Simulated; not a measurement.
Start of a relaxation of fcc Cu (1 1 1) on 3C silicon carbide (0 0 1) (film strained to the substrate, faces as cut), prepared with a machine-learned potential:

```xyz
58
Lattice="4.3800 0.0000 0.0179 2.1900 6.5700 0.0178 1.5580 1.4926 22.2366" Properties=species:S:1:pos:R:3 pbc="T T T"
C      3.0000     1.1083     2.9552
C      5.1679     3.3123     2.9269
C      3.0063     5.4707     2.9244
C      0.8010     1.1038     0.7842
C      2.8913     3.2113     0.6946
C      5.2306     5.5564     0.6971
C      2.9934     1.1095     7.2792
C      5.1726     3.2988     7.2904
C      2.9902     5.4880     7.2857
C      0.8102     1.1111     5.0878
C      2.9927     3.3003     5.1018
C      5.1923     5.4897     5.1140
C      3.0029     1.0084    11.6883
C      5.0510     3.3489    11.6871
C      2.9353     5.4934    11.5973
C      0.7911     1.1179     9.4429
C      2.9496     3.2816     9.4663
C      5.1592     5.4809     9.4375
Si     6.2957     6.5801     4.0187
Si     1.8947     2.2171     3.9909
Si     4.0945     4.3975     4.0155
Si     4.1085     6.5830     1.8231
Si     4.0643     2.2094     1.8061
Si     1.9019     4.3904     1.7723
Si     6.2725     6.5822     8.3994
Si     1.8835     2.1993     8.3666
Si     4.0614     4.3773     8.3908
Si     4.0933     6.5854     6.2007
Si     4.0893     2.2043     6.1908
Si     1.8988     4.3948     6.1920
Si     4.0661     6.5722    10.5743
Si     4.0517     2.1856    10.6016
Si     1.8355     4.3783    10.5745
Cu     3.9737     4.5861    12.9218
Cu     6.0750     6.1420    12.9400
Cu     3.9112     7.3451    13.1976
Cu     3.9149     2.0715    13.1662
Cu     6.1325     3.3495    13.2710
Cu     5.3882     2.0310    15.2969
Cu     3.2081     3.3749    15.2388
Cu     5.3539     4.7293    15.1905
Cu     3.1647     5.9636    15.1469
Cu     5.3869     7.2977    15.2667
Cu     4.6520     5.9598    17.2837
Cu     6.8790     7.2753    17.3223
Cu     2.5183     2.0246    17.3367
Cu     4.6974     3.3323    17.3216
Cu     6.8529     4.6376    17.2820
Cu     6.2505     3.2804    19.4517
Cu     3.9996     4.6231    19.3383
Cu     6.2110     5.9482    19.3154
Cu     4.0358     7.2718    19.3953
Cu     4.0714     2.0426    19.4389
Cu     5.5334     7.2519    21.4205
Cu     5.5277     1.8922    21.7220
Cu     3.4037     3.4400    21.6564
Cu     5.5429     4.6745    21.3512
Cu     7.7076     5.9561    21.4581
```

These are PBE (plane waves to 420 eV, PAW) values and carry that method's errors. Scalar-relativistic, without spin–orbit coupling; the runs are not spin-polarised. Its k-point mesh 6×4×1, Fermi–Dirac width 0.05 eV.

Held fixed: cell quantities a, b, gamma; free forces relaxed under 0.04 eV/Å.

Problem. What does it relax into, and how much energy is released?

Solution. The energy falls by 0.366 eV, and the end has space group P1.

```xyz
58
Lattice="4.3800 0.0000 0.0147 2.1899 6.5699 0.0507 1.5418 1.6092 22.2923" Properties=species:S:1:pos:R:3 pbc="T T T"
C      2.9299     1.1455     2.9527
C      5.0971     3.3578     2.9285
C      2.9499     5.5053     2.9329
C      0.7488     1.1601     0.8533
C      2.7801     3.2052     0.7420
C      5.2757     5.6839     0.7551
C      2.9200     1.1181     7.2987
C      5.0963     3.3051     7.3177
C      2.9158     5.4987     7.3275
C      0.7336     1.1305     5.1003
C      2.9140     3.3243     5.1251
C      5.1172     5.5109     5.1436
C      3.0526     0.9437    11.6726
C      4.9347     3.4159    11.7120
C      2.8994     5.4717    11.5803
C      0.7379     1.1241     9.4911
C      2.8835     3.2728     9.5153
C      5.0970     5.4813     9.4924
Si     6.2233     6.6061     4.0564
Si     1.8192     2.2414     4.0132
Si     4.0186     4.4243     4.0454
Si     4.0695     6.6230     1.8689
Si     3.9883     2.2529     1.8407
Si     1.8351     4.4399     1.8134
Si     6.2073     6.5921     8.4447
Si     1.8146     2.2054     8.3890
Si     3.9934     4.3876     8.4224
Si     4.0208     6.5996     6.2429
Si     4.0090     2.2173     6.2097
Si     1.8186     4.4115     6.2256
Si     4.0359     6.5759    10.6151
Si     3.9980     2.1898    10.6178
Si     1.7666     4.3749    10.6000
Cu     3.9686     4.6997    12.9911
Cu     6.1977     6.2239    13.0070
Cu     4.0212     7.4813    13.2848
Cu     3.9941     2.1635    13.1994
Cu     6.1565     3.4224    13.2757
Cu     5.4693     2.1441    15.3335
Cu     3.2864     3.4708    15.2867
Cu     5.4606     4.7990    15.2417
Cu     3.2662     6.0581    15.2039
Cu     5.4850     7.3903    15.3051
Cu     4.7531     6.0659    17.3418
Cu     6.9661     7.3827    17.3817
Cu     2.6056     2.1399    17.3700
Cu     4.7868     3.4521    17.3972
Cu     6.9585     4.7518    17.3638
Cu     6.2859     3.4133    19.5301
Cu     4.0560     4.7460    19.4488
Cu     6.2697     6.0583    19.3990
Cu     4.0796     7.3914    19.4538
Cu     4.0970     2.1532    19.4905
Cu     5.5900     7.3249    21.4824
Cu     5.5962     2.0203    21.7405
Cu     3.3534     3.5550    21.7378
Cu     5.5274     4.8161    21.4632
Cu     7.7409     6.0608    21.5319
```
